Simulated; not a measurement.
Model: Si(100) 2x1 dimer surface, one row of 4 dimers, 5 layers, bottom layer H-capped and fixed, every top atom capped by H; cell 7.7 x 15.3 Å; two neighbouring H replaced by OH; about 5 Å thick over the host's atoms, 24 atoms held; the lower dihydride is canted and the layers over it are shifted sideways by a few tenths of an Å, alike in all states. The numbers are results of PBE-D3(BJ) (plane waves to 420 eV, PAW), not measurements. k mesh 2 x 1 x 1. The slab states were run without spin polarisation. No Hubbard U. A thicker slab, a larger cell or a denser mesh can move such energies by a tenth of an eV or more. Electronic energies at 0 K: ends relaxed, saddle points by climbing-image NEB or a search from the band's top, no zero-point energy. The saddle order is not shown. The ends were relaxed from one prepared geometry each.

Structure at the top of the path for: DMZ, bound to one O-H group, takes the H of a neighbouring group, which it binds too.

```yaml
crystal:
  lattice:
    - [7.66716, 0.00000, 0.00000]
    - [0.00000, 15.33432, 0.00000]
    - [0.00000, 0.00000, 27.50000]
  atoms:
    - { symbol: Si, position: [0.21818, 0.04183, 0.27650] }
    - { symbol: Si, position: [0.21859, 0.29197, 0.27613] }
    - { symbol: Si, position: [0.53172, 0.04180, 0.27652] }
    - { symbol: Si, position: [0.53180, 0.29196, 0.27637] }
    - { symbol: Si, position: [0.13865, 0.16671, 0.23209] }
    - { symbol: Si, position: [0.13717, 0.41761, 0.23250] }
    - { symbol: Si, position: [0.61193, 0.16675, 0.23218] }
    - { symbol: Si, position: [0.61418, 0.41686, 0.23229] }
    - { symbol: Si, position: [0.37530, 0.16098, 0.17820] }
    - { symbol: Si, position: [0.37496, 0.41173, 0.17883] }
    - { symbol: Si, position: [0.87520, 0.16548, 0.18671] }
    - { symbol: Si, position: [0.87599, 0.41505, 0.18645] }
    - { symbol: Si, position: [0.37504, 0.03507, 0.13033] }
    - { symbol: Si, position: [0.37507, 0.28574, 0.13061] }
    - { symbol: Si, position: [0.87496, 0.04067, 0.13596] }
    - { symbol: Si, position: [0.87495, 0.29048, 0.13574] }
    - { symbol: Si, position: [0.12500, 0.06250, 0.08644] }
    - { symbol: Si, position: [0.12500, 0.31250, 0.08644] }
    - { symbol: Si, position: [0.62500, 0.06250, 0.08644] }
    - { symbol: Si, position: [0.62500, 0.31250, 0.08644] }
    - { symbol: H, position: [0.10931, 0.02534, 0.03636] }
    - { symbol: H, position: [0.12448, 0.15942, 0.07912] }
    - { symbol: H, position: [0.10930, 0.27535, 0.03636] }
    - { symbol: H, position: [0.12444, 0.40943, 0.07914] }
    - { symbol: H, position: [0.64066, 0.02534, 0.03637] }
    - { symbol: H, position: [0.62555, 0.15942, 0.07913] }
    - { symbol: H, position: [0.64067, 0.27534, 0.03636] }
    - { symbol: H, position: [0.62563, 0.40943, 0.07915] }
    - { symbol: H, position: [0.60193, 0.04089, 0.32753] }
    - { symbol: H, position: [0.14798, 0.04107, 0.32750] }
    - { symbol: H, position: [0.15064, 0.28949, 0.32732] }
    - { symbol: H, position: [0.60126, 0.29070, 0.32746] }
    - { symbol: Si, position: [0.21196, 0.54238, 0.27848] }
    - { symbol: Si, position: [0.21716, 0.79151, 0.27636] }
    - { symbol: Si, position: [0.52830, 0.54192, 0.27556] }
    - { symbol: Si, position: [0.53048, 0.79171, 0.27643] }
    - { symbol: Si, position: [0.13677, 0.66635, 0.23228] }
    - { symbol: Si, position: [0.13812, 0.91675, 0.23224] }
    - { symbol: Si, position: [0.61346, 0.66701, 0.23216] }
    - { symbol: Si, position: [0.61141, 0.91668, 0.23222] }
    - { symbol: Si, position: [0.37466, 0.66023, 0.17871] }
    - { symbol: Si, position: [0.37476, 0.91081, 0.17830] }
    - { symbol: Si, position: [0.87542, 0.66604, 0.18640] }
    - { symbol: Si, position: [0.87486, 0.91544, 0.18677] }
    - { symbol: Si, position: [0.37504, 0.53516, 0.13032] }
    - { symbol: Si, position: [0.37501, 0.78470, 0.13049] }
    - { symbol: Si, position: [0.87499, 0.54077, 0.13594] }
    - { symbol: Si, position: [0.87496, 0.79093, 0.13576] }
    - { symbol: Si, position: [0.12500, 0.56250, 0.08644] }
    - { symbol: Si, position: [0.12500, 0.81250, 0.08644] }
    - { symbol: Si, position: [0.62500, 0.56250, 0.08644] }
    - { symbol: Si, position: [0.62500, 0.81250, 0.08644] }
    - { symbol: H, position: [0.10931, 0.52534, 0.03636] }
    - { symbol: H, position: [0.12448, 0.65942, 0.07912] }
    - { symbol: H, position: [0.10930, 0.77535, 0.03636] }
    - { symbol: H, position: [0.12444, 0.90943, 0.07914] }
    - { symbol: H, position: [0.64066, 0.52534, 0.03637] }
    - { symbol: H, position: [0.62555, 0.65942, 0.07913] }
    - { symbol: H, position: [0.64067, 0.77534, 0.03636] }
    - { symbol: H, position: [0.62563, 0.90943, 0.07915] }
    - { symbol: H, position: [0.14785, 0.79094, 0.32744] }
    - { symbol: H, position: [0.59970, 0.79107, 0.32748] }
    - { symbol: O, position: [0.60505, 0.53988, 0.33426] }
    - { symbol: H, position: [0.51402, 0.55639, 0.35715] }
    - { symbol: O, position: [0.14302, 0.54238, 0.33509] }
    - { symbol: H, position: [0.04140, 0.48595, 0.35314] }
    - { symbol: Zn, position: [0.88143, 0.56869, 0.37363] }
    - { symbol: C, position: [0.83952, 0.68491, 0.39824] }
    - { symbol: H, position: [0.92876, 0.69964, 0.42835] }
    - { symbol: H, position: [0.86358, 0.73199, 0.36894] }
    - { symbol: H, position: [0.70490, 0.69323, 0.41097] }
    - { symbol: C, position: [0.92129, 0.43110, 0.37536] }
    - { symbol: H, position: [0.86985, 0.39374, 0.34456] }
    - { symbol: H, position: [0.02475, 0.39378, 0.39347] }
    - { symbol: H, position: [0.81443, 0.43478, 0.40225] }
```

| Quantity | Result |
|---|---|
| Forward barrier | 0.62 eV |
| Backward barrier | 1.47 eV |
| Path length | 7.28 Å |
| Band iterations | 17 |
| Movable images | 7 |
| Barrier without the D3 term at these geometries | 0.64 eV |
| Cost of this run | about 3.0 core-hours (a rough figure) |

Here DMZ is dimethylzinc.
